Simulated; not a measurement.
An H-capped diamond nanowire along [111], 14 atoms a period besides the caps, stretched and compressed along its axis from its relaxed period of 6.362 Å, atoms relaxed at each length.

Method: PBE (plane waves to 420 eV, PAW). Mesh 1×1×6. No spin polarisation. One-dimensional cell, images about 11 Å apart. An idealised model, cut from the bulk lattice. Symmetry and one short period hold its shape; lower forms weren't sought. Buckling under compression is shut out by symmetry and the short period. Energies are free energies at a Fermi–Dirac width of 0.02 eV, from the unstrained cell.

```csv
strain (%),energy (meV a period),axial force (nN),PBE gap (eV)
-3.0,+191,-3.32,4.95
-1.5,___,___,___
0.0,0,-0.01,4.97
+1.5,+43,+1.41,4.97
+3.0,+165,+2.67,4.96
+6.0,___,___,___
```

Fill in the missing entries.


- -1.5, energy (meV a period): +46
- -1.5, axial force (nN): -1.58
- -1.5, PBE gap (eV): 4.97
- +6.0, energy (meV a period): +611
- +6.0, axial force (nN): +4.70
- +6.0, PBE gap (eV): 4.87
